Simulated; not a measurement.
Here is the system:

```
PbSe
1.0
    4.50655     0.00000     0.00000
    2.25328     3.90279     0.00000
    2.25328    -1.30093     3.49837
Pb Se
1 1
Cartesian
  0.00000   0.00000   0.00000
  2.25328   1.30093   1.74919
```

No spin polarisation.

The values are results of PBE, PAW, 420 eV (without spin-orbit coupling), not measurements. Settings: 9×9×9 k-points, 0.05 eV Fermi–Dirac smearing.

Task: What smallest direct gap does the calculation give?

Result: 0.48 eV.

Task: Predict the gap character.

Result: Indirect, L → T.

Spin-orbit coupling, missing from the scalar runs, can matter with Pb. The cells carry an imposed strain or load. No phonon test of stability was made. The cell was made from PbSe in the rock salt structure (space group Fm-3m, No. 225) by this change: biaxial strain +2.50 %, plane normal [111], relaxed out of plane. The zero or small gap of PbSe under biaxial strain +2.50 %, plane normal [111], relaxed out of plane can change with the level of theory.
